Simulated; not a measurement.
## GaAs with two functionals, pressure 18 GPa

Base system: GaAs in the zinc blende structure (space group F-43m, No. 216; a = 5.7461 Å).

(Cell as relaxed with PBE.)

Levels (PAW, earlier PAW set): PBE (420 eV, no spin-orbit coupling); r2SCAN (500 eV, spin-orbit coupling left out).

Each level relaxes its own structure.

| base | PBE | r2SCAN |
|---|---|---|
| volume per atom | 23.71 Å³ | 22.73 Å³ |
| lattice parameter a | 5.746 Å | 5.666 Å |
| band gap | 0.16 eV | 0.97 eV |

It is then changed as follows: cell and atoms relaxed at a pressure of 18 GPa.

```csv
quantity,PBE,r2SCAN
band gap,1.16 eV,?
"hole mass (degenerate bands, along [100])","0.081, 0.29, 0.29 mₑ (at Γ)",?
lattice parameter a,5.393 Å,?
shift of the gap caused by the change,+1.00 eV,?
```

### Question
Given the PBE results, estimate those of r2SCAN.

### Answer

- band gap, r2SCAN: 1.41 eV
- hole mass (degenerate bands, along [100]), r2SCAN: 0.10, 0.28, 0.28 mₑ (at Γ)
- lattice parameter a, r2SCAN: 5.355 Å
- shift of the gap caused by the change, r2SCAN: +0.44 eV

PBE's band gap lies 0.255 eV below r2SCAN's; PBE's lattice parameter a lies 0.038 Å above r2SCAN's (0.7 %); PBE's shift of the gap caused by the change lies 0.553 eV above r2SCAN's. Neither level is exact; r2SCAN is the comparison here, not a measurement.

Load acts through the strain it causes; cell and atoms are relaxed under it. Effective masses come from finite differences of ±0.01 Å⁻¹. Stability against distortions was not tested. Measured, GaAs leaves this structure (for a Cmcm phase) near 15 GPa (room temperature; as listed in arXiv:1906.07825). A zero or small gap of GaAs can be the functional's error rather than a property of the material.
